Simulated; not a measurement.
Bond-angle distributions (per cent of the angles at each element, bins of 10°) of a relaxed model of amorphous Si36P8O92 at 2.36 g/cm³. These are PBE, scalar-relativistic without spin-orbit coupling (plane waves to 420 eV, PAW) values and carry that method's errors.

The cell was made by melting and quenching with the CHGNet potential and then relaxed with DFT. O atoms were pushed apart under 1.9 Å during the dynamics, to hinder bonds among them. The hot cell started wider than the set density and was brought back towards it in steps. It is the lowest in DFT energy of 4 quenches. It is a model cell: composition and starting density were chosen by hand, and all elements were melted together. No dispersion term was used. A short ab initio anneal came between quench and relaxation. Its density started from a set value of 2.36 and ended at 2.36 g/cm³. Cooling (nominally 150 K/ps over its main leg) ran many orders faster than in experiment, which tends to leave more defects and strain. A cell of this size samples the disorder only roughly. The volume was held where the preparation left it and the shape relaxed, at a PBE pressure of 1.7 GPa. Stress components on the final sampling reach 1.7 GPa.

Cut-offs for bonds: Si-Si 2.60 Å, Si-P 2.55 Å, Si-O 1.90 Å, P-P 2.50 Å, P-O 1.84 Å, O-O 1.58 Å. Two cations that share two anions don't count as bonded, nor two that share one unless they lie closer than Si-Si 2.38 Å, Si-P 2.33 Å, P-P 2.29 Å.

```json
[
 {"angle (°)": "50-60", "at Si": "0", "at P": "0", "at O": "0"},
 {"angle (°)": "60-70", "at Si": "0", "at P": "0", "at O": "0"},
 {"angle (°)": "70-80", "at Si": "0", "at P": "0", "at O": "0"},
 {"angle (°)": "80-90", "at Si": "0", "at P": "0", "at O": "0"},
 {"angle (°)": "90-100", "at Si": "1", "at P": "8", "at O": "0"},
 {"angle (°)": "100-110", "at Si": "61", "at P": "42", "at O": "0"},
 {"angle (°)": "110-120", "at Si": "36", "at P": "50", "at O": "12"},
 {"angle (°)": "120-130", "at Si": "1", "at P": "0", "at O": "29"},
 {"angle (°)": "130-140", "at Si": "0", "at P": "0", "at O": "27"},
 {"angle (°)": "140-150", "at Si": "0", "at P": "0", "at O": "17"},
 {"angle (°)": "150-160", "at Si": "0", "at P": "0", "at O": "7"},
 {"angle (°)": "160-170", "at Si": "0", "at P": "0", "at O": "6"},
 {"angle (°)": "170-180", "at Si": "0", "at P": "0", "at O": "2"}
]
```

They go with these counts of neighbours within the cut-offs, cation contacts included: Si mean 4.0, most often 4; P mean 4.0, most often 4; O mean 1.9, most often 2.
